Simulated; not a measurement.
## SrTiO3: energy against volume

SrTiO3 (cubic perovskite, Pm-3m, 11.451 Å³/atom at rest, cube axes along x, y and z) under an equal strain ε along all three axes. LDA in a plane-wave DFT program (PAW, default set), 420 eV, 9×9×9 Γ-centred mesh, Fermi-Dirac smearing 0.05 eV; ions are relaxed within the symmetry of each cell.

Here V stands for volume and E for E less E0.

| volume (Å³/atom) | E less E0 (meV/atom) | pressure (GPa) |
|---|---|---|
| 10.843 | 22.35 | 12.39 |
| 11.043 | 9.74 | 7.91 |
| 11.246 | 2.35 | 3.79 |
| 11.451 | 0.00 | 0.00 |
| 11.658 | 2.27 | -3.49 |
| 11.868 | 8.98 | -6.68 |
| 12.080 | 19.80 | -9.61 |
| 12.512 | ? | ? |

Fit E of the 7 rows that show it with the third-order Birch-Murnaghan form, a cubic in V^(-2/3). With u = V^(-2/3) - 0.197, the rows have u = 0.007127, 0.004655, 0.002221, -0.000164, -0.002501, -0.004802, -0.007058. Least squares gives E = -0.003 + 133.73·u + 418899·u² + 342328·u³. Residuals (row less fit): -0.002, 0.009, -0.014, 0.014, -0.007, 0.004, 0.000; standard error 0.013 (degrees of freedom: 3). Its minimum lies at u = -0.000160, so V0 = (0.196840)^(-3/2) = 11.45. There d²E/du² = 837500 and d³E/du³ = 2054000, so B0 = (4/9) × 11.45^(-7/3) × 837500 × 0.160218 = 202 GPa (the last factor turns the table's units into GPa).

Problem. What does the fit predict for E at V = 12.512, and how far is the calculated value from it?

Solution. u = -0.011455, so E = -0.003 + 133.73 × (-0.011455) + 418899 × (-0.011455)² + 342328 × (-0.011455)³ = 52.917 meV/atom. The calculation gives 52.86 meV/atom, 0.057 meV/atom below the prediction (0.1 % of the range of E in the table). The row lies outside the fitted rows, so this is an extrapolation. From the scatter of the fitted rows alone, a prediction at this place has a standard error of 0.081 meV/atom, so the miss is 0.7 times that.

The primitive cell can neither tilt nor turn polar against its symmetry, as such crystals can under strain. Other structures, which can take over under pressure, weren't tried. SrTiO3 is here the ideal cubic form; the compound is cubic at room temperature and distorts (its octahedra tilt) at low temperature. Rows are the converged runs of the series near zero and its far end; series whose fitted rows scatter by over a few per cent of the range, as at a crossing or softening among them, aren't shown in this form.
